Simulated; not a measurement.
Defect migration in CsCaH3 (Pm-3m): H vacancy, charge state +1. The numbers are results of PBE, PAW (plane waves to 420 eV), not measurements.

40-site cell at the relaxed PBE lattice, a 2×2×2 k-point mesh shifted by half a step, smearing 0.01 eV, spin-restricted, no finite-size correction. Static, classical nuclei. Spin-orbit coupling is left out. The charge state is imposed; whether it is stable for some Fermi level was not computed. Forms of the defect that were not tried may lie lower.

The step: one H atom jumps into the vacancy from a nearby H site. Atoms about the jump, Cartesian Å from the middle of the jump, before and after:

| atom | x0 | y0 | z0 | x1 | y1 | z1 |
|---|---|---|---|---|---|---|
| H1 | 1.07 | -1.07 | 0.00 | -1.07 | 1.07 | 0.00 |
| Ca2 | -1.18 | -1.37 | 0.00 | -1.37 | -1.18 | 0.00 |
| Cs3 | 1.20 | 1.13 | 2.38 | 1.13 | 1.20 | 2.38 |
| Cs4 | 1.20 | 1.13 | -2.39 | 1.13 | 1.20 | -2.39 |
| H5 | -1.18 | -1.07 | -2.26 | -1.07 | -1.18 | -2.26 |
| H6 | -1.18 | -1.07 | 2.26 | -1.07 | -1.18 | 2.26 |
| H7 | 3.44 | 1.13 | 0.00 | 3.34 | 1.08 | 0.00 |
| H8 | 1.07 | 3.33 | 0.00 | 1.13 | 3.44 | 0.00 |

Q: Where do these atoms stand at the saddle point, and how high is it?

A: 
```
atom      x      y      z
----  -----  -----  -----
H1     0.17   0.17   0.00
Ca2   -1.34  -1.35  -0.01
Cs3    1.18   1.18   2.45
Cs4    1.18   1.18  -2.46
H5    -1.26  -1.26  -2.30
H6    -1.26  -1.27   2.28
H7     3.47   1.14   0.00
H8     1.14   3.47  -0.01
```
It lies 0.41 eV above the start and 0.41 eV above the end. The program found a first-order saddle point.
